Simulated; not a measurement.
A periodic model of liquid or glassy (it is in mid-quench) C$_{128}$: The frame is taken from the quench, at a set temperature of 3262 K (mean kinetic temperature of the ramp that ends there 3829 K), run with the CHGNet potential and a short-range wall. The volume is set by the preparation, not predicted. It is a model cell: composition and starting density were chosen by hand, and all elements were melted together. Levels lie close to the Fermi energy in this frame, and no moments were tried. The stretch lasted under a few ps.

```xyz
128
Lattice="10.0230 0.0000 0.0000 0.0000 10.0230 0.0000 0.0000 0.0000 10.0230" Properties=species:S:1:pos:R:3 pbc="T T T"
C      0.1120     5.2437     5.3587
C      6.7931     9.5442     5.8008
C      7.1176     7.1947     5.2421
C      9.6697     7.7731     5.9363
C      8.7646     7.0509     0.8973
C      8.5746     5.1910     7.2203
C      0.1460     8.7074     1.9667
C      2.1661     8.1234     7.1203
C      5.8169     4.0284     2.7052
C      4.4134     7.5599     4.2093
C      6.4390     9.4294     1.3725
C      0.4545     3.5843     5.1457
C      9.4795     2.3659     2.0648
C      4.9996     0.9725     3.5468
C      5.8128     2.8670     4.9417
C      1.7842     2.3671     1.1497
C      1.6288     4.0358     4.6331
C      1.0800     1.5110     7.7922
C      8.0688     6.7587     2.0539
C      7.7362     1.6674     6.4666
C      6.0898     2.4164     9.0831
C      5.8392     7.9291     7.2609
C      4.4901     8.8449     7.2397
C      2.1279     6.6190     4.3151
C      5.8889     2.2094     0.4612
C      1.7281     7.8955     4.7271
C      2.3382     5.9964     1.8818
C      8.2195     2.0054     5.1596
C      9.9722     5.5960     7.8749
C      2.9354     5.6240     6.4570
C      3.7633     8.9644     4.5288
C      7.2441     4.3070     3.5655
C      8.0978     6.1852     5.1471
C      1.7369     8.8211     8.5995
C      2.5097     3.1695     7.7329
C      4.5547     1.9017     0.9008
C      9.8310     2.2276     7.2033
C      4.4981     0.0090     8.2872
C      5.3761     6.7681     6.6911
C      1.8903     1.0926     8.9191
C      3.8754     6.5074     6.1841
C      6.5106     9.0657     3.8091
C      2.3244     7.9600     0.9311
C      6.2539     1.0266     2.7740
C      0.0954     9.0131     3.3494
C      6.5358     7.5433     4.0345
C      7.1895     0.4966     8.2651
C      8.7474     5.3841     5.8812
C      8.7832     4.2544     0.6180
C      3.5438     4.0109     6.1781
C      8.4147     6.2416     9.5945
C      6.1720     5.8942     0.7851
C      3.9110     9.6682     2.1001
C      3.5651     7.7196     6.8353
C      1.9050     2.6140     6.4758
C      6.6231     8.1510     8.6112
C      6.7309     1.6348     1.5945
C      1.5518     0.3617     5.2028
C      2.7747     5.0190     9.5621
C      0.4043     5.1271     3.2188
C      2.3383     9.2669     4.6752
C      3.0221     3.6679     4.7743
C      0.2639     9.4249     8.6111
C      9.5121     9.8419     1.1786
C      0.7748     5.9030     4.1431
C      2.7880     6.3203     3.1775
C      0.8827     2.8590     2.1412
C      5.0642     5.0713     0.5769
C      7.1771     5.6464     7.7451
C      7.2841     6.5167     3.2335
C      8.2996     1.4041     0.0120
C      5.4882     4.2352     7.0451
C      4.9371     3.9888     5.7442
C      2.3543     1.5641     5.7427
C      5.0430     9.6369     9.5216
C      0.1857     1.0250     4.7415
C      6.7198     6.8319     1.3029
C      0.6905     3.0953     6.4333
C      9.8110     0.5101     3.4140
C      7.6457     3.6876     1.1056
C      5.3164     3.5178     8.0526
C      1.3254     4.1008     3.1380
C      7.7074     1.8233     8.7484
C      7.1665     0.5091     6.9870
C      3.1839     8.5228     1.9177
C      3.7741     2.8697     3.8097
C      4.4742     2.3161     8.1624
C      2.3459     9.1426     9.9401
C      4.1816     9.5955     5.8058
C      9.1574     8.8545     8.1762
C      3.6046     3.9293     1.9259
C      6.3941     3.1223     1.5808
C      9.1936     1.1481     2.3338
C      0.9199     0.4019     0.8268
C      1.4787     6.9264     0.8910
C      3.9740     5.0716     9.6094
C      9.5609     2.1337     4.6496
C      4.1081     1.2292     7.5320
C      4.6596     2.1720     4.5587
C      3.6633     7.3872     3.1298
C      1.1269     7.5505     6.1981
C      4.4390     9.8319     3.3171
C      7.2548     5.5351     4.1208
C      6.8868     9.7852     2.4673
C      7.0415     8.2043     6.2526
C      1.1819     1.5348    10.0110
C      0.2563     7.2414     1.3201
C      8.8003     8.2040     6.9157
C      3.4637     0.1873     9.5245
C      6.1293     5.3201     7.0385
C      2.1545     4.3644     8.5072
C      7.2340     3.0905     4.4151
C      8.4824     1.9753     7.6168
C      9.9677     8.0212     4.4466
C      9.3846     5.2573     9.4008
C      3.7981     1.1795     6.0133
C      8.7885     2.7403     0.7477
C      7.1914     9.8095     4.6665
C      1.2179     5.2151     7.6121
C      1.3794     5.7401     6.3617
C      3.3007     2.7761     0.9994
C      9.5631     0.5005     9.9631
C      4.0579     0.6118     0.8967
C      7.1395     6.7646     8.6671
C      7.5605     9.1209     8.5732
C      6.0515     8.9300     0.0868
C      2.3682     4.5353     1.8372
C      4.9415     4.6514     1.9678
```

These are PBE, scalar-relativistic without spin-orbit coupling (plane waves to 420 eV, PAW) values and carry that method's errors. Sampling: one k-point at (1/4, 1/4, 1/4); Fermi-Dirac width 0.1 eV; no spin polarisation. One k-point is coarse where levels lie close to the Fermi energy, as here: forces can move by some tenths of an eV/Å on a denser mesh.

**Question.** What static pressure (without the ions' kinetic part) does the frame have on this sampling and cutoff?

**Answer.** 12.44 GPa

**Question.** List the forces that the calculation returns.

**Answer.** 
```json
[
 {"atom": "C1", "Fx": "2.36", "Fy": "-1.19", "Fz": "-0.15"},
 {"atom": "C2", "Fx": "0.74", "Fy": "1.20", "Fz": "12.01"},
 {"atom": "C3", "Fx": "0.21", "Fy": "1.39", "Fz": "2.50"},
 {"atom": "C4", "Fx": "2.60", "Fy": "3.43", "Fz": "-1.26"},
 {"atom": "C5", "Fx": "5.24", "Fy": "-3.20", "Fz": "0.88"},
 {"atom": "C6", "Fx": "0.75", "Fy": "2.33", "Fz": "2.58"},
 {"atom": "C7", "Fx": "-2.23", "Fy": "-2.44", "Fz": "0.20"},
 {"atom": "C8", "Fx": "-0.86", "Fy": "0.42", "Fz": "4.52"},
 {"atom": "C9", "Fx": "7.44", "Fy": "-3.71", "Fz": "2.44"},
 {"atom": "C10", "Fx": "-0.22", "Fy": "2.46", "Fz": "1.65"},
 {"atom": "C11", "Fx": "-1.22", "Fy": "-5.39", "Fz": "-8.81"},
 {"atom": "C12", "Fx": "-3.87", "Fy": "1.57", "Fz": "1.79"},
 {"atom": "C13", "Fx": "1.56", "Fy": "5.39", "Fz": "-4.09"},
 {"atom": "C14", "Fx": "4.10", "Fy": "5.35", "Fz": "1.35"},
 {"atom": "C15", "Fx": "-0.67", "Fy": "4.74", "Fz": "1.23"},
 {"atom": "C16", "Fx": "0.13", "Fy": "1.70", "Fz": "-0.94"},
 {"atom": "C17", "Fx": "5.39", "Fy": "-3.04", "Fz": "-7.49"},
 {"atom": "C18", "Fx": "-0.27", "Fy": "0.55", "Fz": "0.88"},
 {"atom": "C19", "Fx": "-4.25", "Fy": "1.52", "Fz": "-2.11"},
 {"atom": "C20", "Fx": "1.22", "Fy": "0.52", "Fz": "-0.69"},
 {"atom": "C21", "Fx": "0.01", "Fy": "2.16", "Fz": "-3.09"},
 {"atom": "C22", "Fx": "-0.17", "Fy": "3.85", "Fz": "-0.17"},
 {"atom": "C23", "Fx": "1.16", "Fy": "-0.42", "Fz": "-3.94"},
 {"atom": "C24", "Fx": "-4.13", "Fy": "-2.06", "Fz": "-1.89"},
 {"atom": "C25", "Fx": "-2.19", "Fy": "1.54", "Fz": "2.86"},
 {"atom": "C26", "Fx": "-3.28", "Fy": "1.61", "Fz": "3.31"},
 {"atom": "C27", "Fx": "-3.37", "Fy": "-2.94", "Fz": "-1.43"},
 {"atom": "C28", "Fx": "-3.34", "Fy": "4.70", "Fz": "-4.30"},
 {"atom": "C29", "Fx": "-5.81", "Fy": "-4.30", "Fz": "6.72"},
 {"atom": "C30", "Fx": "-1.27", "Fy": "-6.65", "Fz": "-3.26"},
 {"atom": "C31", "Fx": "4.92", "Fy": "3.34", "Fz": "0.08"},
 {"atom": "C32", "Fx": "-3.80", "Fy": "-3.43", "Fz": "1.29"},
 {"atom": "C33", "Fx": "-8.16", "Fy": "2.47", "Fz": "-4.59"},
 {"atom": "C34", "Fx": "-3.39", "Fy": "0.38", "Fz": "-3.00"},
 {"atom": "C35", "Fx": "1.78", "Fy": "1.93", "Fz": "0.50"},
 {"atom": "C36", "Fx": "-5.53", "Fy": "1.83", "Fz": "-0.77"},
 {"atom": "C37", "Fx": "4.32", "Fy": "0.20", "Fz": "4.00"},
 {"atom": "C38", "Fx": "-3.22", "Fy": "-2.36", "Fz": "-2.00"},
 {"atom": "C39", "Fx": "-1.00", "Fy": "-10.02", "Fz": "-0.99"},
 {"atom": "C40", "Fx": "-0.67", "Fy": "2.36", "Fz": "-3.42"},
 {"atom": "C41", "Fx": "5.59", "Fy": "6.18", "Fz": "1.78"},
 {"atom": "C42", "Fx": "2.92", "Fy": "-3.95", "Fz": "-5.52"},
 {"atom": "C43", "Fx": "5.35", "Fy": "8.44", "Fz": "-1.03"},
 {"atom": "C44", "Fx": "0.35", "Fy": "0.52", "Fz": "-1.37"},
 {"atom": "C45", "Fx": "-2.86", "Fy": "0.88", "Fz": "-1.64"},
 {"atom": "C46", "Fx": "-0.53", "Fy": "3.36", "Fz": "-2.24"},
 {"atom": "C47", "Fx": "-0.84", "Fy": "-3.93", "Fz": "3.45"},
 {"atom": "C48", "Fx": "5.31", "Fy": "-3.30", "Fz": "3.30"},
 {"atom": "C49", "Fx": "1.23", "Fy": "-0.47", "Fz": "-3.93"},
 {"atom": "C50", "Fx": "-0.02", "Fy": "2.84", "Fz": "-5.21"},
 {"atom": "C51", "Fx": "-1.37", "Fy": "4.84", "Fz": "0.56"},
 {"atom": "C52", "Fx": "-4.34", "Fy": "-2.87", "Fz": "-3.83"},
 {"atom": "C53", "Fx": "-0.98", "Fy": "0.27", "Fz": "-5.44"},
 {"atom": "C54", "Fx": "-6.18", "Fy": "4.45", "Fz": "3.13"},
 {"atom": "C55", "Fx": "3.44", "Fy": "-3.04", "Fz": "6.01"},
 {"atom": "C56", "Fx": "-0.87", "Fy": "-5.34", "Fz": "1.45"},
 {"atom": "C57", "Fx": "-0.54", "Fy": "3.37", "Fz": "-1.33"},
 {"atom": "C58", "Fx": "0.58", "Fy": "4.65", "Fz": "-0.92"},
 {"atom": "C59", "Fx": "-5.33", "Fy": "-1.47", "Fz": "-2.49"},
 {"atom": "C60", "Fx": "-3.09", "Fy": "-1.16", "Fz": "-5.62"},
 {"atom": "C61", "Fx": "-2.77", "Fy": "-2.40", "Fz": "0.34"},
 {"atom": "C62", "Fx": "-2.28", "Fy": "-0.05", "Fz": "0.44"},
 {"atom": "C63", "Fx": "0.29", "Fy": "-0.56", "Fz": "1.75"},
 {"atom": "C64", "Fx": "2.72", "Fy": "1.18", "Fz": "3.54"},
 {"atom": "C65", "Fx": "-0.75", "Fy": "4.81", "Fz": "5.22"},
 {"atom": "C66", "Fx": "1.81", "Fy": "1.27", "Fz": "-2.64"},
 {"atom": "C67", "Fx": "0.98", "Fy": "0.81", "Fz": "0.85"},
 {"atom": "C68", "Fx": "-0.62", "Fy": "2.39", "Fz": "0.00"},
 {"atom": "C69", "Fx": "5.99", "Fy": "2.56", "Fz": "1.76"},
 {"atom": "C70", "Fx": "-0.89", "Fy": "6.32", "Fz": "-4.34"},
 {"atom": "C71", "Fx": "3.17", "Fy": "5.14", "Fz": "0.66"},
 {"atom": "C72", "Fx": "0.32", "Fy": "-0.41", "Fz": "-6.19"},
 {"atom": "C73", "Fx": "0.82", "Fy": "-1.83", "Fz": "2.56"},
 {"atom": "C74", "Fx": "2.26", "Fy": "-5.54", "Fz": "-0.58"},
 {"atom": "C75", "Fx": "-0.11", "Fy": "1.74", "Fz": "2.11"},
 {"atom": "C76", "Fx": "5.46", "Fy": "-7.72", "Fz": "-3.86"},
 {"atom": "C77", "Fx": "2.05", "Fy": "2.11", "Fz": "4.92"},
 {"atom": "C78", "Fx": "-8.35", "Fy": "-0.49", "Fz": "0.28"},
 {"atom": "C79", "Fx": "0.21", "Fy": "-4.93", "Fz": "3.83"},
 {"atom": "C80", "Fx": "1.40", "Fy": "0.82", "Fz": "-0.57"},
 {"atom": "C81", "Fx": "-1.37", "Fy": "-9.48", "Fz": "8.62"},
 {"atom": "C82", "Fx": "0.38", "Fy": "-3.83", "Fz": "-4.20"},
 {"atom": "C83", "Fx": "-2.95", "Fy": "-3.57", "Fz": "3.59"},
 {"atom": "C84", "Fx": "-4.26", "Fy": "-1.03", "Fz": "-8.82"},
 {"atom": "C85", "Fx": "0.44", "Fy": "-5.74", "Fz": "1.98"},
 {"atom": "C86", "Fx": "-4.40", "Fy": "4.87", "Fz": "0.93"},
 {"atom": "C87", "Fx": "3.40", "Fy": "4.65", "Fz": "1.30"},
 {"atom": "C88", "Fx": "-0.65", "Fy": "-1.63", "Fz": "-2.34"},
 {"atom": "C89", "Fx": "0.50", "Fy": "2.61", "Fz": "2.02"},
 {"atom": "C90", "Fx": "-4.98", "Fy": "-1.75", "Fz": "-2.31"},
 {"atom": "C91", "Fx": "-0.06", "Fy": "-3.07", "Fz": "0.16"},
 {"atom": "C92", "Fx": "3.83", "Fy": "0.79", "Fz": "-0.19"},
 {"atom": "C93", "Fx": "1.06", "Fy": "-8.03", "Fz": "2.16"},
 {"atom": "C94", "Fx": "0.60", "Fy": "-1.94", "Fz": "-0.82"},
 {"atom": "C95", "Fx": "3.75", "Fy": "-4.48", "Fz": "1.47"},
 {"atom": "C96", "Fx": "9.30", "Fy": "1.06", "Fz": "3.73"},
 {"atom": "C97", "Fx": "-1.75", "Fy": "7.01", "Fz": "3.26"},
 {"atom": "C98", "Fx": "2.40", "Fy": "-1.07", "Fz": "-2.96"},
 {"atom": "C99", "Fx": "3.30", "Fy": "-7.43", "Fz": "-1.35"},
 {"atom": "C100", "Fx": "0.25", "Fy": "1.15", "Fz": "-4.77"},
 {"atom": "C101", "Fx": "1.12", "Fy": "-0.98", "Fz": "1.02"},
 {"atom": "C102", "Fx": "-2.45", "Fy": "-2.14", "Fz": "3.48"},
 {"atom": "C103", "Fx": "3.59", "Fy": "-4.57", "Fz": "-1.29"},
 {"atom": "C104", "Fx": "-1.31", "Fy": "-2.83", "Fz": "6.62"},
 {"atom": "C105", "Fx": "1.27", "Fy": "-0.17", "Fz": "3.03"},
 {"atom": "C106", "Fx": "1.53", "Fy": "0.97", "Fz": "3.84"},
 {"atom": "C107", "Fx": "-6.60", "Fy": "4.10", "Fz": "0.12"},
 {"atom": "C108", "Fx": "-1.13", "Fy": "0.07", "Fz": "-0.38"},
 {"atom": "C109", "Fx": "-3.44", "Fy": "-3.29", "Fz": "4.05"},
 {"atom": "C110", "Fx": "-0.20", "Fy": "10.04", "Fz": "-1.69"},
 {"atom": "C111", "Fx": "-2.65", "Fy": "-0.57", "Fz": "-3.74"},
 {"atom": "C112", "Fx": "-0.72", "Fy": "-3.21", "Fz": "3.11"},
 {"atom": "C113", "Fx": "3.46", "Fy": "5.09", "Fz": "-4.21"},
 {"atom": "C114", "Fx": "2.97", "Fy": "-0.17", "Fz": "0.38"},
 {"atom": "C115", "Fx": "-2.00", "Fy": "0.44", "Fz": "1.18"},
 {"atom": "C116", "Fx": "-0.30", "Fy": "-3.76", "Fz": "1.40"},
 {"atom": "C117", "Fx": "0.81", "Fy": "-0.04", "Fz": "1.75"},
 {"atom": "C118", "Fx": "1.25", "Fy": "4.26", "Fz": "-5.10"},
 {"atom": "C119", "Fx": "-1.61", "Fy": "-1.77", "Fz": "3.59"},
 {"atom": "C120", "Fx": "2.92", "Fy": "2.06", "Fz": "-1.64"},
 {"atom": "C121", "Fx": "2.81", "Fy": "-1.19", "Fz": "2.68"},
 {"atom": "C122", "Fx": "-1.36", "Fy": "-2.96", "Fz": "-2.10"},
 {"atom": "C123", "Fx": "0.23", "Fy": "-3.59", "Fz": "-1.95"},
 {"atom": "C124", "Fx": "5.93", "Fy": "-3.12", "Fz": "2.56"},
 {"atom": "C125", "Fx": "5.41", "Fy": "5.02", "Fz": "1.40"},
 {"atom": "C126", "Fx": "0.17", "Fy": "0.95", "Fz": "0.87"},
 {"atom": "C127", "Fx": "-1.79", "Fy": "3.90", "Fz": "2.75"},
 {"atom": "C128", "Fx": "-7.30", "Fy": "1.09", "Fz": "-4.78"}
]
```
(forces in eV/Å)
